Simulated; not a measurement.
The parent structure is SiC in the zinc blende structure (space group F-43m, No. 216; a = 4.380 Å). Axes: x, y, z lie along the cube axes.

Calculations: PBE (PAW, no spin-orbit coupling), earlier PAW set.

Perturbation: a pure shear with ε_yz = ε_zy = 0.0066; the atoms relax in the strained cell.

### Question
Predict the stress tensor and what it implies for the stiffness.

### Answer
Stress of the strained cell less that of the base (GPa, compression positive):
```
   0.00    0.00    0.00
   0.00    0.04   -3.16
   0.00   -3.16    0.04
```

Then −Δσ/γ with γ = 2ε = 0.0132 gives relaxed-ion elastic constants: C44 ≈ 239 GPa.

No phonon test of stability was made.
